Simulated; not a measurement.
**Sb: element substitutions**

Base system: Sb in the A7 type structure (space group R-3m, No. 166; layered).

```xyz
2
Lattice="2.1643 1.2496 3.7832 -2.1643 1.2496 3.7832 0.0000 -2.4991 3.7832" Properties=species:S:1:pos:R:3 pbc="T T T"
Sb     0.0000     0.0000     2.6470
Sb     0.0000     0.0000     8.7027
```

Each row replaces one element on all its sites; cell and atoms are relaxed.

Method: r2SCAN+rVV10 (plane waves to 500 eV, PAW, no SOC), earlier PAW set.

```
change       space group      density  shortest interatomic distance
-------  ---------------  -----------  -----------------------------
base      R-3m (No. 166)   6.59 g/cm³                        2.920 Å
Sb → Rh  Pm-3m (No. 221)  10.90 g/cm³                        2.503 Å
Sb → P    R-3m (No. 166)   3.26 g/cm³                        2.301 Å
Sb → B    R-3m (No. 166)            ?                              ?
```

What belongs in the blanks?


- Sb → B, density: 2.24 g/cm³
- Sb → B, shortest interatomic distance: 1.735 Å

No phonon test of stability was made. As relaxed here, Rh is a hypothetical phase, not in the database extracts checked. For P in this form, whether it has been made was not checked. The final runs are not spin-polarised. B changed shape or symmetry markedly on relaxing and may have left the parent's structure type. Rh has a high density of states at the Fermi level and may be magnetic at this level. This is not the structure that P has at room temperature and ambient pressure. The B cell is hypothetical too: boron's ordinary forms are built of B₁₂ icosahedra.

The program is a quantum-chemistry and plane-wave code.
